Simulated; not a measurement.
Start from YAs in the rock salt structure (space group Fm-3m, No. 225; a = 5.748 Å; relaxed with 0.1 eV smearing). Axes: x, y, z lie along the cube axes.

Calculations: PBEsol (plane waves to 420 eV, PAW, no spin-orbit coupling).

Base values:

Shortest interatomic distance: 2.874 Å

Now apply this change: biaxial strain −1.11 %, plane normal [110], relaxed out of plane (Cartesian); in-plane vectors clamped, the third vector and the atoms free.

What happens to the energy relative to the base?

The energy increases by 3.1 meV/atom.

Predict the new out-of-plane strain.

The out-of-plane strain amounts to +0.73 %.

How does this affect the shortest interatomic distance?

The shortest interatomic distance shrinks by 0.032 Å to 2.842 Å.

Whether these cells are dynamically stable was not tested. All final runs are without spin polarisation.

The program is a first-principles code.
